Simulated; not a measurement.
Sc: energy against strain

Sc (hcp, P6_3/mmc, 24.721 Å³/atom at rest, c along z) under a strain ε along a direction in the basal plane (axis x), the other axes held. PBE in a plane-wave DFT program (PAW, default set), 420 eV, 20×20×11 Γ-centred mesh, Fermi-Dirac smearing 0.10 eV; ions are relaxed within the symmetry of each cell.

Here s stands for strain and y for E less E0.

| strain (%) | E less E0 (meV/atom) |
|---|---|
| -1.50 | 1.64 |
| -1.00 | 0.69 |
| -0.50 | 0.15 |
| 0.00 | 0.00 |
| 0.50 | 0.24 |
| 1.00 | 0.85 |
| 1.50 | 1.82 |
| 3.00 | ? |

Using a parabola, estimate the missing y at s = 3.00 from the other rows, showing the fit.

Least squares gives y = 0.002 + 0.0679·s + 0.7681·s². Residuals (row less fit): 0.012, -0.012, -0.010, -0.002, 0.012, 0.012, -0.012; standard error 0.014 (degrees of freedom: 4). Twice the quadratic coefficient over the volume, 2 × 0.7681 meV × 10⁴ × 0.1602 / 24.721 Å³, is the elastic constant C11 = 100 ± 0.8 GPa. At the withheld row, y = 0.002 + 0.0679 × 3.0 + 0.7681 × 3.0² = 7.119 meV/atom. The calculation gives 6.81 meV/atom, 0.309 meV/atom below the prediction (4.5 % of the range of y in the table). The row lies outside the fitted rows, so this is an extrapolation. From the scatter of the fitted rows alone, a prediction at this place has a standard error of 0.055 meV/atom, so the miss is 5.6 times that.

One order more, fitted to all 13 runs of the series, follows each within 0.01, so the miss is the next term of a smooth law. In a metal these values are sensitive to mesh and smearing; energies are taken to zero smearing, stresses follow the free energy. Rows are the converged runs of the series near zero and its far end; series whose fitted rows scatter by over a few per cent of the range, as at a crossing or softening among them, aren't shown in this form. Most that stay on the fit to the last digits aren't either.
